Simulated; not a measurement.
Trends in Pt wires along [110]

Levels: PBE (plane waves to 420 eV, PAW). Each body is periodic along its axis alone, with about 11 Å of vacuum beside it. Idealised models, cut from the bulk lattice. Each keeps the symmetry and period of its start, and lower forms weren't sought. No spin–orbit coupling.

| atoms a period | period (Å) | width (Å) | energy over the bulk (meV/atom) | ideal conductance (e²/h) |
|---|---|---|---|---|
| 7 | 2.63 | 5.5 | 1059 | 22 |
| 9 | 2.65 | 6.7 | 820 | 26 |
| 19 | 2.70 | 10.7 | 593 | – |

The energy over the bulk goes from 1059 to 593 meV/atom as the share of surface atoms falls. Spread over a cylinder 2.5 Å wider than the nuclei (energy × atoms / period / circumference), it is a surface energy of 1.8 J/m² for the thinnest wire and 1.6 J/m² for the thickest; edges and the choice of radius enter both.

Modes grow with the section: 22 at 7 atoms a period and 26 at 9, or 8.3 and 7.7 for each atom per Å of length.
